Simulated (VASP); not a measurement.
# TaC: stress against strain

TaC (rock salt, Fm-3m, 10.966 Å³/atom and stress up to 0.03 GPa in the relaxed cell, cube axes along x, y and z) under an equal strain ε along x and y, with z held. PBEsol in VASP (plane waves, PAW), 600 eV, 18×18×18 Γ-centred mesh, Methfessel-Paxton smearing 0.10 eV; ions are relaxed, or left where forces stay under 0.02 eV/Å, within the symmetry of each cell. Stress is positive for a compressed cell.

Here s stands for strain and y for stress xx.

```csv
strain (%),stress xx (GPa)
-3.00,?
-1.50,14.59
-1.00,9.37
-0.50,4.50
0.00,-0.03
0.50,-4.26
1.00,-8.23
1.50,-11.97
```

Problem. Fit y against s with a straight line, and predict the withheld value at s = -3.00.

Solution. Means: s 0, y 0.567. About the means, the sum of products is -61.820 and the sum of squares of s is 7.0000; the slope is their ratio. Least squares gives y = 0.567 - 8.8314·s. Residuals (row less fit): 0.776, -0.028, -0.483, -0.597, -0.411, 0.034, 0.710; standard error 0.611 (degrees of freedom: 5). The slope gives the elastic constants C11 + C12 = about 880 GPa. At the withheld row, y = 0.567 - 8.8314 × (-3.0) = 27.061 GPa. The calculation gives 32.44 GPa, 5.379 GPa above the prediction (12.1 % of the range of y in the table). The row lies outside the fitted rows, so this is an extrapolation. From the scatter of the fitted rows alone, a prediction at this place has a standard error of 0.952 GPa, so the miss is 5.7 times that.

A polynomial of degree 2 through the 12 other runs of the series gives 31.87 there, so most of the miss is curvature that the fit leaves out. In a metal these values are sensitive to mesh and smearing; energies are taken to zero smearing, stresses follow the free energy. For TaC: the electron count is odd and the run is not spin-polarised, which forces a metal. Rows are the converged runs of the series near zero and its far end, less any whose ions stayed unrelaxed beside relaxed ones; series whose fitted rows scatter by over a few per cent of the range, as at a crossing or softening among them, aren't shown in this form. Most that stay on the fit to the last digits aren't either.
